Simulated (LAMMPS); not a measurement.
MD of NaF (rock salt) at zero pressure, 512 atoms, as a liquid; each row is its own run.

Level of theory: classical MD, rigid Lennard-Jones ions of Joung and Cheatham, J. Phys. Chem. B 112, 9020 (2008), set for SPC/E water, PPPM sums, 10 Å cutoff with tail terms; code LAMMPS.

```csv
T (K),D(F) (cm²/s)
880,5.25e-6
1250,4.08e-5
1380,5.55e-5
1560,9.16e-5
1750,0.000134
```

Task: Fit an Arrhenius law, ln y = a + b / x, to these rows (x is the first column, y the second) and predict the run at x = 1120.

Result: Least squares gives a = -5.6162 and b = -5731. The slope times kB gives an activation energy of 0.49 eV. At x = 1120 the fit predicts 2.18e-5 cm²/s. The run itself gave (2.60 ± 0.08) × 10^-5 cm²/s, so the fit is 16 % low.

Caution (row 880): enthalpy drifts during the constant-pressure average: a transition or slow ageing; fluctuation values are void.

Caution: the potential ionic pair potential joung2008 is fitted for ions in water and for crystals near room temperature.

Caution (rows 880; 1120; 1250; 1380): this liquid lies under the melting point of about 1540 K that ionic pair potential joung2008 gives, so it is undercooled.

Errors of D are the spread over four groups of atoms in one short run; a floor of about 5 %, a picked value, is safer.
